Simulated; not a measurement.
Consider ZrSe₂ in the CdI2 type structure (space group P-3m1, No. 164; a = 3.6598 Å, c = 5.8412 Å; layered, stacked along the Cartesian z axis; relaxed with 0.1 eV smearing).

Level of theory: PBEsol-D3(BJ) (plane waves to 420 eV, PAW, scalar-relativistic without spin-orbit coupling).

Strains are applied to the cell and any free atomic positions relax.

One change was made to it. Results:

```json
[
 {"quantity": "pressure (mean of the normal stresses, compression positive)", "base": "0.0 GPa", "after": "-2.9 GPa"},
 {"quantity": "energy relative to the base (free energy F)", "base": "0 meV/atom", "after": "+17 meV/atom"}
]
```

Question: What was done to the base?
A. isotropic strain +2.50 %
B. isotropic strain +1.00 %
C. isotropic strain −2.50 %

Answer: A, isotropic strain +2.50 %. For comparison, the energy relative to the base in the other runs: isotropic strain +1.00 % gives +2.9 meV/atom; isotropic strain −2.50 % gives +21 meV/atom.

Whether these cells are dynamically stable was not tested. All final runs are without spin polarisation.

The program is a code for electronic structure.
